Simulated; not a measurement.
Structure of amorphous In₉Ga₉Zn₉O₃₅ (periodic cell):

```yaml
crystal:
  lattice:
    - [9.21267, 0.00000, 0.00000]
    - [0.00000, 9.21267, 0.00000]
    - [0.00000, 0.00000, 9.21267]
  atoms:
    - { symbol: In, position: [0.06667, 0.03398, 0.39201] }
    - { symbol: In, position: [0.73567, 0.16471, 0.45434] }
    - { symbol: In, position: [0.90454, 0.60381, 0.13338] }
    - { symbol: In, position: [0.12860, 0.34044, 0.65086] }
    - { symbol: In, position: [0.01763, 0.68470, 0.47777] }
    - { symbol: In, position: [0.31411, 0.00340, 0.76587] }
    - { symbol: In, position: [0.90579, 0.27275, 0.99735] }
    - { symbol: In, position: [0.56647, 0.36722, 0.15011] }
    - { symbol: In, position: [0.52938, 0.72482, 0.01185] }
    - { symbol: Ga, position: [0.23594, 0.49774, 0.98662] }
    - { symbol: Ga, position: [0.28769, 0.50139, 0.33548] }
    - { symbol: Ga, position: [0.61966, 0.54622, 0.46535] }
    - { symbol: Ga, position: [0.94136, 0.02524, 0.72101] }
    - { symbol: Ga, position: [0.68588, 0.82746, 0.32312] }
    - { symbol: Ga, position: [0.63913, 0.80097, 0.68217] }
    - { symbol: Ga, position: [0.36299, 0.85147, 0.40308] }
    - { symbol: Ga, position: [0.19960, 0.84235, 0.07545] }
    - { symbol: Ga, position: [0.65484, 0.13842, 0.82141] }
    - { symbol: Zn, position: [0.49951, 0.04781, 0.14772] }
    - { symbol: Zn, position: [0.41537, 0.19749, 0.49783] }
    - { symbol: Zn, position: [0.00927, 0.71697, 0.81082] }
    - { symbol: Zn, position: [0.97641, 0.34637, 0.31427] }
    - { symbol: Zn, position: [0.50475, 0.40944, 0.78181] }
    - { symbol: Zn, position: [0.80268, 0.48904, 0.70586] }
    - { symbol: Zn, position: [0.32138, 0.64903, 0.68264] }
    - { symbol: Zn, position: [0.22680, 0.18661, 0.10245] }
    - { symbol: Zn, position: [0.85892, 0.94156, 0.08909] }
    - { symbol: O, position: [0.28677, 0.45618, 0.79338] }
    - { symbol: O, position: [0.10911, 0.14087, 0.76370] }
    - { symbol: O, position: [0.81773, 0.98737, 0.30441] }
    - { symbol: O, position: [0.03448, 0.17770, 0.17967] }
    - { symbol: O, position: [0.01171, 0.53695, 0.65280] }
    - { symbol: O, position: [0.99941, 0.89643, 0.56895] }
    - { symbol: O, position: [0.56617, 0.84509, 0.49453] }
    - { symbol: O, position: [0.59901, 0.17092, 0.01908] }
    - { symbol: O, position: [0.49360, 0.52889, 0.30924] }
    - { symbol: O, position: [0.49014, 0.85825, 0.23045] }
    - { symbol: O, position: [0.54167, 0.18834, 0.32234] }
    - { symbol: O, position: [0.07297, 0.53805, 0.29936] }
    - { symbol: O, position: [0.29850, 0.01411, 0.51706] }
    - { symbol: O, position: [0.00927, 0.79240, 0.02810] }
    - { symbol: O, position: [0.30676, 0.67084, 0.06715] }
    - { symbol: O, position: [0.78793, 0.65972, 0.39608] }
    - { symbol: O, position: [0.85649, 0.05191, 0.91220] }
    - { symbol: O, position: [0.47357, 0.19510, 0.71974] }
    - { symbol: O, position: [0.74239, 0.03911, 0.65413] }
    - { symbol: O, position: [0.53535, 0.59940, 0.65034] }
    - { symbol: O, position: [0.70674, 0.38093, 0.53220] }
    - { symbol: O, position: [0.80019, 0.70461, 0.75853] }
    - { symbol: O, position: [0.55481, 0.50454, 0.96718] }
    - { symbol: O, position: [0.18397, 0.87884, 0.27794] }
    - { symbol: O, position: [0.52561, 0.88244, 0.83277] }
    - { symbol: O, position: [0.21061, 0.79346, 0.79237] }
    - { symbol: O, position: [0.96939, 0.22069, 0.48612] }
    - { symbol: O, position: [0.77200, 0.31576, 0.81946] }
    - { symbol: O, position: [0.80510, 0.39391, 0.17678] }
    - { symbol: O, position: [0.26743, 0.34749, 0.46912] }
    - { symbol: O, position: [0.30842, 0.37507, 0.13959] }
    - { symbol: O, position: [0.27051, 0.67419, 0.47044] }
    - { symbol: O, position: [0.03139, 0.47601, 0.97692] }
    - { symbol: O, position: [0.29863, 0.01376, 0.01295] }
    - { symbol: O, position: [0.73213, 0.76000, 0.12014] }
```

All values below come from PBE, scalar-relativistic without spin-orbit coupling (plane waves to 420 eV, PAW). Neutral PBE cell, which sets geometry, pressure and energy: sampling: a 2×2×2 Γ-centred mesh; Fermi-Dirac width 0.02 eV; no spin polarisation. The usual formal charges leave 2 electrons over, so the level spacing at the Fermi energy parts defect or band states and needn't be the band gap.

A CHGNet melt-quench gave the starting glass, which DFT then relaxed. O atoms were pushed apart under 1.9 Å during the dynamics, to hinder bonds among them. The hot cell started wider than the set density and was brought back towards it in steps. It is the lowest in DFT energy of 2 quenches. It is a model cell: composition and starting density were chosen by hand, and all elements were melted together. No dispersion term was used. Its density started from a set value of 5.97 and ended at 5.97 g/cm³. The simulated quench (nominally 320 K/ps over its main leg) is rapid and tends to freeze in more defects than a deposited or slowly cooled glass has. Values belong to this one cell and scatter from quench to quench. The volume was held where the preparation left it. Cycles of charging lowered its energy after that relaxation.

Q: Give the pressure, the energy against reference phases and the spacing of the highest filled and lowest empty levels.

A: 
The pressure on a 2×2×2 Γ-centred mesh comes out as -2.3 kbar and the largest force and stress component on that mesh (the relaxation ran on the zone centre alone) comes out as 0.14 eV/Å and 1.7 GPa. The energy relative to spinel ZnGa2O4 + bixbyite In2O3 + wurtzite ZnO + tetragonal indium (lowest mix at this level among the phases computed, not always the ambient ones) is 0.165 eV/atom and the level spacing at the Fermi energy on a 2×2×2 Γ-centred mesh (PBE) comes out as within the smearing (under twice its width).

Q: At PBE and the zone centre, how localised are the states just below and above the Fermi level (participation number: the atoms over which a state spreads)?

A: The highest filled state is spread over 57.4 atoms' worth, largest on In5, with weights by element (charge in smoothed Voronoi cells) O 0.49, In 0.22, Zn 0.16. The lowest empty state is spread over 26.0 atoms' worth, largest on In5, with weights by element (charge in smoothed Voronoi cells) O 0.56, In 0.29, Zn 0.08.

The spare electrons fill defect levels or the bottom of the conduction band, and the levels at the Fermi energy are partly filled.

Neighbours within In-In 3.12 Å, In-Ga 2.90 Å, In-Zn 2.90 Å, In-O 2.78 Å, Ga-Ga 2.68 Å, Ga-Zn 2.68 Å, Ga-O 2.48 Å, Zn-Zn 2.68 Å, Zn-O 2.40 Å, O-O 1.58 Å count as bonded. Two cations that share two anions don't count as bonded, nor two that share one unless they lie closer than In-In 3.04 Å, In-Ga 2.82 Å, In-Zn 2.82 Å, Ga-Ga 2.61 Å, Ga-Zn 2.61 Å, Zn-Zn 2.61 Å.
